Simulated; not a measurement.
**BaTiO₃ (R3m, No. 160, 5 atoms in the cell; start mp-5020)**

Method: PBEsol (PAW).

Run with plane-wave cutoff 520 eV, 8×8×8 k mesh, Fermi–Dirac smearing 0.01 eV, no spin polarisation, scalar-relativistic PAW data made under PBE.

Cell (relaxed at this level):

```
CELL_PARAMETERS angstrom
      2.81731     1.62658     2.30834
     -2.81731     1.62658     2.30834
      0.00000    -3.25315     2.30834
ATOMIC_POSITIONS crystal
  Ba 0.00041 0.00041 0.00041
  Ti 0.51141 0.51141 0.51141
  O  0.48850 0.98226 0.48850
  O  0.48850 0.48850 0.98226
  O  0.98226 0.48850 0.48850
```

| Property | Value |
|---|---|
| band gap | 2.32 eV (on the SCF k mesh) |
| bulk modulus | 123 GPa |

Note: the relaxation could not lower the start's symmetry, so the cell can be a saddle point above a distorted one; the bulk modulus is −V dP/dV from two relaxed cells at ±2 % in volume.

Spin–orbit coupling is not included.

A start named mp-… is a Materials Project structure, which need not be a measured phase.
